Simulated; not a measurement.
Abridged output:

```
Relaxation: its limit of steps is 50 (relax.max_steps)
Pseudopotential: Mg, paw, valence charge 10
Pseudopotential: Ge, paw, valence charge 14
Crystal: 3 atoms, lattice volume = 59.782 Å³
Basis set: ecut = 420 eV, 1179 PW (Γ), exchange–correlation on 60×60×60 points (8 copies of the dense FFT grid, shifted against one another)
Bands: 21, of which v1, the nominal top of the filled ones, is band 17 counted from 1 (16 counted from 0)
Symmetry: 16 space group operations
k-points: 196 of 2197
Functional: x = slater, c = lda
SCF iter   1: F=—  HF=-8019.842608 eV  |F-HF|=—  |Δ(HF+E_count)|=         —  Δρ=7.34e-3  dr2=2.15e-2  ethr=1.77e-3  ⟨swp⟩=6.0  Hψ=18051  notcnv=0
SCF iter   2: F=—  HF=-8019.832707 eV  |F-HF|=—  |Δ(HF+E_count)|=   9.90e-3  Δρ=4.00e-3  dr2=9.02e-3  ethr=6.31e-5  ⟨swp⟩=2.2  Hψ=8407  notcnv=0
SCF 1 converged in 8 iterations: F = -8019.830333 eV  dr2 = 9.56e-9
relax step   1: F+E_penalty+E_count = -8019.83033288 eV  Δ(F+E_penalty+E_count) = +0.000e0 eV  max|allowed force component| = 6.939e-18 eV/Å  Δτ_max = 0.0000 Å  P = +2.340 GPa  Ω = 59.782 Å³  fix = [a, b, gamma]  reactions: a +3.611, b +3.611 GPa  (8 SCF iters, dr2 threshold 1.00e-7 eV, accepted)
[... steps on the carried basis left out ...]
relax step   3: F+E_penalty+E_count = -8019.83039825 eV  Δ(F+E_penalty+E_count) = -3.631e-6 eV  max|allowed force component| = 1.284e-16 eV/Å  Δτ_max = 0.0000 Å  P = +2.441 GPa  Ω = 59.689 Å³  energy of the carried Pulay correction = +6.809e-6 eV  fix = [a, b, gamma]  reactions: a +3.661, b +3.661 GPa  (4 SCF iters, dr2 threshold 1.00e-8 eV, accepted)
Crystal: 3 atoms, lattice volume = 59.689 Å³
SCF iter   1: F=—  HF=-8019.830392 eV  |F-HF|=—  |Δ(HF+E_count)|=         —  Δρ=2.28e-6  dr2=3.37e-9  ethr=9.54e-8  ⟨swp⟩=3.4  Hψ=30292  notcnv=0
SCF iter   2: F=—  HF=-8019.830392 eV  |F-HF|=—  |Δ(HF+E_count)|=   1.60e-7  Δρ=1.65e-6  dr2=2.10e-9  ethr=9.90e-12  ⟨swp⟩=2.7  Hψ=9136  notcnv=0
SCF 4 converged in 7 iterations: F = -8019.830392 eV  dr2 = 3.84e-13
SCF converged after 7 iterations
Free energy (F): -8019.830392 eV
Internal energy: -8019.829454 eV  (E = F + TS)
E sigma→0 (E₀):  -8019.829923 eV
Entropy (-TS):   -0.000938 eV (-0.313 meV/atom)
Fermi energy:    7.589423 eV
--- Forces (eV/Å), atoms counted from 1 ---
  atom   1  Mg     0.00000000    -0.00000000     0.00000000
  atom   2  Mg    -0.00000000     0.00000000     0.00000000
  atom   3  Ge    -0.00000000    -0.00000000     0.00000000
--- Stress (GPa, compression-positive) ---
        3.661243       0.000000       0.000000
        0.000000       3.661243      -0.000000
        0.000000      -0.000000      -0.000073
  P = ⅓ Tr σ = 2.4408 GPa (24.408 kbar)
--- Relaxed structure (3 steps of the walk, 3 accepted, 1 SCFs on fresh bases) ---
  cell:  # Å, volume = 59.6891 Å³
    - [4.3340902146, -5.78690785014416e-112, -1.947966808506876e-33]
    - [-5.78690785014416e-112, 4.3340902146, -1.0673790731544525e-33]
    - [2.1670451073, -2.1670451073, 3.1775982087636985]
  atoms:
    - { symbol: Mg, position: [0.75, 0.75, 0.5] }
    - { symbol: Mg, position: [0.25, 0.25, 0.5] }
    - { symbol: Ge, position: [9.05318628407877e-35, 2.996238879386631e-35, 6.177630990576985e-35] }
```

Problem. What was computed, and what are the main results?

Solution. Mg2Ge, 3 atoms in the cell, with plane-wave PAW DFT at the LDA level (420 eV), spin-orbit coupling left out. The last SCF converged to F = -8019.830392 eV, or -2673.2768 eV per atom, at a pressure of 2.44 GPa. The total energy compares only with runs of the same code, potentials and settings.

The cells carry an imposed strain or load. No phonon test of stability was made. All final runs are without spin polarisation. The cell was made from Mg₂Ge in the anti-fluorite structure (space group Fm-3m, No. 225) by this change: biaxial strain −2.50 %, plane normal [001], relaxed out of plane.

Keys are those of the program.
